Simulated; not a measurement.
An unnamed-code run: Rh with a change (x(Bi) = 0.75, 4 atoms, P4/mmm); plane-wave PAW DFT at the PBE level (unnamed code, 420 eV), spin-orbit coupling left out.

Input:

Unnamed-code input:
```yaml
crystal:
  lattice:
    - [3.3813885534, 0, 0]
    - [0, 3.3813885534, 0]
    - [0, 0, 9.2513277194]
  atoms:
    - { symbol: Bi, position: [0, 0, 0.6845105642] }
    - { symbol: Rh, position: [0.5, 0.5, 0.5] }
    - { symbol: Bi, position: [0, 0, 0.3154894358] }
    - { symbol: Bi, position: [0.5, 0.5, 0] }
basis: { ecutwfc: 420, ecutrho_ratio: 4, xc_grid: 2, fft_grid_basis: typed }
kpoints: { mp_grid: { grid: [14, 14, 5] } }
hamiltonian:
  xc: pbe
  dispersion: none
  pseudopotentials: { kind: paw }
scf: { occupations: { method: fermi_dirac, width: 0.05 }, convergence: { dr2_threshold: 0.0000000004 } }
output: { forces: true, stress: true }
checkpoint: { write: state.ck, write_every: 1000 }
```

Output:

```
WARN dft: RAYON_NUM_THREADS=1 ignored (pool sized by the plan → 1); use --threads N
Pseudopotentials: kind: paw
Pseudopotential: Bi, paw, valence charge 15
Pseudopotential: Rh, paw, valence charge 17
Functional definition: PBE
Crystal: 4 atoms, lattice volume = 105.778 Å³
Basis set: ecut = 420 eV, 2063 PW (Γ), exchange–correlation on 48×48×128 points (8 copies of the dense FFT grid, shifted against one another)
Bands: 36, of which v1, the nominal top of the filled ones, is band 31 counted from 1 (30 counted from 0)
Symmetry: 16 space group operations
Space group: P4/mmm (ITA 123), of the structure as read, at distance tolerance 4.7e-5 Å
k-points: 108 of 980
Initial density: superposition of atomic densities (neutral atoms: chi_scale 0, normalization atom), corrected by the library's trained network
Initial wavefunctions: pseudopotential atomic-orbital guess
Eigensolver: davidson
Functional: x = pbe(κ = 0.804, μ = 0.2195149727645171), c = pbe(β = 0.06672455060314922)
SCF iter   1: F=—  HF=-43592.760090 eV  |F-HF|=—  |Δ(HF+E_count)|=         —  Δρ=3.11e-3  dr2=1.47e-2  ethr=1.77e-3  ⟨swp⟩=6.7  Hψ=15396  notcnv=0
all-band conjugate gradients solve this SCF's bands
preconditioner: auto → Kerker (q_TF=auto, 2.496 Å⁻¹)
SCF iter   2: F=—  HF=-43592.759144 eV  |F-HF|=—  |Δ(HF+E_count)|=   9.46e-4  Δρ=1.80e-3  dr2=5.87e-3  ethr=2.37e-5  ⟨swp⟩=1.8  Hψ=5173  notcnv=0
SCF iter   3: F=—  HF=-43592.757752 eV  |F-HF|=—  |Δ(HF+E_count)|=   1.39e-3  Δρ=4.37e-4  dr2=4.48e-4  ethr=9.46e-6  ⟨swp⟩=2.0  Hψ=4919  notcnv=0
SCF iter   4: F=—  HF=-43592.757677 eV  |F-HF|=—  |Δ(HF+E_count)|=   7.50e-5  Δρ=1.49e-4  dr2=5.08e-5  ethr=7.22e-7  ⟨swp⟩=2.1  Hψ=5480  notcnv=0
SCF iter   5: F=—  HF=-43592.757650 eV  |F-HF|=—  |Δ(HF+E_count)|=   2.67e-5  Δρ=4.86e-5  dr2=5.66e-6  ethr=8.19e-8  ⟨swp⟩=1.9  Hψ=4789  notcnv=0
SCF iter   6: F=—  HF=-43592.757651 eV  |F-HF|=—  |Δ(HF+E_count)|=   8.83e-7  Δρ=1.57e-5  dr2=4.53e-7  ethr=9.13e-9  ⟨swp⟩=1.8  Hψ=4286  notcnv=0
SCF iter   7: F=—  HF=-43592.757651 eV  |F-HF|=—  |Δ(HF+E_count)|=   4.67e-8  Δρ=5.37e-6  dr2=3.49e-8  ethr=7.31e-10  ⟨swp⟩=2.4  Hψ=5811  notcnv=0
SCF iter   8: F=—  HF=-43592.757651 eV  |F-HF|=—  |Δ(HF+E_count)|=   2.99e-9  Δρ=1.22e-6  dr2=3.11e-9  ethr=5.63e-11  ⟨swp⟩=2.1  Hψ=5678  notcnv=0
SCF iter   9: F=-43592.757651 eV  HF=-43592.757651 eV  |F-HF|=8.00e-11  |Δ(HF+E_count)|=  2.26e-10  Δρ=4.12e-7  dr2=3.23e-10  ethr=1.00e-12  ⟨swp⟩=5.0  Hψ=15511  notcnv=0
SCF 1 converged in 9 iterations: F = -43592.757651 eV  dr2 = 3.23e-10
SCF converged after 9 iterations
Free energy (F): -43592.757651 eV
Harris-Foulkes:  -43592.757651 eV  (|F-HF|=8.00e-11)
Internal energy: -43592.740185 eV  (E = F + TS)
E sigma→0 (E₀):  -43592.748918 eV
Entropy (-TS):   -0.017466 eV (-4.367 meV/atom)
Fermi energy:    13.210682 eV
--- Per-component energies (eV) ---
  E_band       = -408.285005
  E_kinetic    = 1482.927445
  E_local      = -7423.427475  (includes V_loc(G=0)·N_el)
  E_nonlocal   = 2038.863705
  E_hartree    = 2669.137215
  E_xc         = -676.198716
  E_vxc        = -711.859161  (∫ρ·V_xc dr)
  E_paw        = -35578.725163  (= ΣΔE_a)
  E_vpaw       = -1133.064404  (= ΣTr[D̂ρ^β])
  E_aug_tail   = -0.000422  (compensation charges beyond the density's cutoff)
  E_ewald      = -6105.316774
  E_smearing   = -0.017466  (= −TS)
  E_closure    = 0.000000  (closes the sum)
  Σ components = -43592.757651   (vs F -43592.757651, Δ=0.00e0)
  [band-id]    e_kinetic+e_local+e_nonlocal+2·e_hartree+e_vxc+e_vpaw+e_augmentation_tail = -408.285881   (vs E_band -408.285005, Δ=-8.76e-4)
--- Forces (eV/Å), atoms counted from 1 ---
  atom   1  Bi     0.00000000     0.00000000     0.00103193
  atom   2  Rh     0.00000000     0.00000000     0.00000000
  atom   3  Bi     0.00000000     0.00000000    -0.00103193
  atom   4  Bi     0.00000000     0.00000000     0.00000000
  max |Σ_I F_I| component: 2.17e-19 eV/Å
--- Stress (GPa, compression-positive) ---
        0.003235       0.000000       0.000000
        0.000000       0.003235       0.000000
        0.000000       0.000000      -0.006431
  P = ⅓ Tr σ = 0.0000 GPa (0.000 kbar)
  The stress holds the Pulay correction. Without it, at fixed plane waves, as pw.x and ABINIT print it: P = -0.0441 GPa
  The stress includes an estimate of the error left by incomplete SCF convergence (largest component 0.0002 GPa).
--- Band table ---
  band table: none
```

Each cell is one ordered arrangement of few atoms, which overstates ordering effects compared with a random alloy. No phonon test of stability was made. All final runs are without spin polarisation. The cell was made from Rh by this change: x(Bi) = 0.75, 4 atoms, P4/mmm. Bi3Rh has a high density of states at the Fermi level and may be magnetic at this level.
